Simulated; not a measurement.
A computed series for LaNiO3: pressure series

Consider LaNiO3 in the cubic perovskite structure (space group Pm-3m, No. 221; a = 3.7809 Å; non-magnetic; a cell from a computed database, its experimental status unchecked).

Cell and atoms are relaxed at each pressure.

The values are results of PBEsol (PAW, no spin-orbit coupling), not measurements.

Two rows of this table had their results exchanged by mistake.

```
pressure          volume per atom (Å³)  shortest distance (Å)  band gap
----------------  --------------------  ---------------------  --------
pressure −2 GPa                  10.92                  1.897      zero
pressure −1 GPa                  10.86                  1.893      zero
pressure 0.3 GPa                 10.73                  1.886      zero
pressure 0.7 GPa                 10.77                  1.888      zero
pressure 1.5 GPa                 10.79                  1.890      zero
pressure 3 GPa                   10.66                  1.882      zero
pressure 5 GPa                   10.57                  1.876      zero
pressure 7.5 GPa                 10.45                  1.869      zero
pressure 10 GPa                  10.35                  1.863      zero
```

Which two?

The rows for pressure 0.3 GPa and pressure 1.5 GPa: the volume has to fall steadily with pressure, so 10.79 Å³ belongs to pressure 0.3 GPa and 10.73 Å³ to pressure 1.5 GPa.

Load acts through the strain it causes; cell and atoms are relaxed under it. Whether these cells are dynamically stable was not tested. No other phases were tried under pressure. Seeded moments were not kept for the base. No Hubbard U is applied and the magnetic state is the run's own (LaNiO3 not spin-polarised; LaNiO3 non-magnetic); other magnetic orders, which need larger cells, were not tried and can change the gap. All final runs are without spin polarisation. An odd electron count without spin: LaNiO3. Many cubic perovskites are stable only at high temperature; tilts and polar distortions were not tested.
